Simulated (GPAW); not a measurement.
GPAW 25.7.0, DFT, PBE, plane waves, PAW datasets of gpaw-data 1.0.1: BiPt (from the phase in space group 194, mp-1066078), 4 atoms. Basis and mesh were picked for this test and aren't claimed converged.

```
Property                                                                Value
-------------------------------------------  --------------------------------
cell                                         4.38, 4.38, 5.53 Å; 90, 90, 120°
task                                                                      scf
mode.name                                                                  pw
mode.ecut                                                              350 eV
xc                                                                        PBE
k mesh                                                                  6×6×4
kpts.gamma                                                               true
occupations.name                                                  fermi-dirac
occupations.width                                                      0.1 eV
convergence.density (electrons an electron)                             1e-05
maxiter                                                                   150
parallel.kpt                                                                2
parallel.band                                                               1
parallel.domain                                                             1
parallel.sl_auto                                                        false
parallel.augment_grids                                                   true
eigensolver.name                                                dav (default)
eigensolver.niter                                                 2 (default)
mixer.method                                               separate (default)
convergence.eigenstates (eV² an electron)                     4e-08 (default)
convergence.energy (eV an electron)                          0.0005 (default)
k-points after symmetry                                                    76
bands                                                                      42
electrons                                                                  62
plane waves                                                              1397
coarse grid                                                          20*20*24
symmetry operations                                                         2
```

One run each.

All on 2 ranks. Base settings, kept where nothing else is said: mixer.beta = 0.05 (default), mixer.nmaxold = 5 (default), mixer.weight = 50 (default), mixer.backend = pulay (default). The settings tried:
- mixer.beta = 0.4, mixer.nmaxold = 8, mixer.weight = 1
- mixer.beta = 0.3, mixer.nmaxold = 3, mixer.weight = 1
- mixer.beta = 0.02, mixer.weight = 100
- the base settings
- mixer.nmaxold = 16, mixer.weight = 100
- mixer.backend = broyden
- mixer.beta = 0.6, mixer.nmaxold = 8, mixer.weight = 1
- mixer.beta = 0.1, mixer.nmaxold = 10
- mixer.beta = 0.1, mixer.nmaxold = 3, mixer.weight = 1
- mixer.beta = 0.4, mixer.nmaxold = 8, mixer.backend = broyden
- mixer.beta = 0.2
- mixer.beta = 0.2, mixer.backend = broyden
- mixer.beta = 0.2, mixer.backend = fft
- mixer.beta = 0.1

**Question.** Which settings need the fewest SCF iterations, which the most, and do any fail to converge?

**Answer.** Fewest SCF iterations, with those close behind: mixer.beta = 0.6, mixer.nmaxold = 8, mixer.weight = 1 (10); mixer.beta = 0.4, mixer.nmaxold = 8, mixer.weight = 1 (12); mixer.beta = 0.4, mixer.nmaxold = 8, mixer.backend = broyden (12); mixer.beta = 0.3, mixer.nmaxold = 3, mixer.weight = 1 (13). Most among those that reach the base run's result: mixer.backend = broyden (34); mixer.beta = 0.02, mixer.weight = 100 (31). All converged.

| setting | SCF iterations | end |
|---|---|---|
| mixer.beta = 0.6, mixer.nmaxold = 8, mixer.weight = 1 | 10 | converged |
| mixer.beta = 0.4, mixer.nmaxold = 8, mixer.weight = 1 | 12 | converged |
| mixer.beta = 0.4, mixer.nmaxold = 8, mixer.backend = broyden | 12 | converged |
| mixer.beta = 0.3, mixer.nmaxold = 3, mixer.weight = 1 | 13 | converged |
| mixer.beta = 0.2, mixer.backend = fft | 14 | converged |
| mixer.beta = 0.2 | 14 | converged |
| mixer.beta = 0.1, mixer.nmaxold = 10 | 15 | converged |
| mixer.beta = 0.1 | 16 | converged |
| mixer.beta = 0.2, mixer.backend = broyden | 16 | converged |
| mixer.nmaxold = 16, mixer.weight = 100 | 18 | converged |
| mixer.beta = 0.1, mixer.nmaxold = 3, mixer.weight = 1 | 21 | converged |
| the base settings | 26 | converged |
| mixer.beta = 0.02, mixer.weight = 100 | 31 | converged |
| mixer.backend = broyden | 34 | converged |
